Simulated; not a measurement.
Response to strain in Zr

The reference is Zr in the hcp (Mg type) structure (space group P6_3/mmc, No. 194; a = 3.230 Å, c = 5.179 Å; relaxed with 0.1 eV smearing). Axes: x lies along a and z along c of the hexagonal cell.

Strains are applied to the cell and any free atomic positions relax.

Level of theory: PBE (PAW; 420 eV plane waves; spin-orbit coupling left out).

Candidates:
(a) strain tensor (xx, yy, zz, yz, xz, xy) = (+1.02, +2.16, +0.33, −0.24, −1.17, −0.29) %
(b) uniaxial strain ε_xx = −5.23 %
(c) strain tensor (xx, yy, zz, yz, xz, xy) = (−0.71, −0.48, −0.12, −1.32, −0.82, +0.10) %

Notes on the quantities. energy relative to the base: free energy F.

Problem. Order them by energy relative to the base, lowest first.

Solution. (c) strain tensor (xx, yy, zz, yz, xz, xy) = (−0.71, −0.48, −0.12, −1.32, −0.82, +0.10) % (+3.0 meV/atom), (a) strain tensor (xx, yy, zz, yz, xz, xy) = (+1.02, +2.16, +0.33, −0.24, −1.17, −0.29) % (+10 meV/atom), (b) uniaxial strain ε_xx = −5.23 % (+28 meV/atom)

Stability against distortions was not tested. The final runs are not spin-polarised.
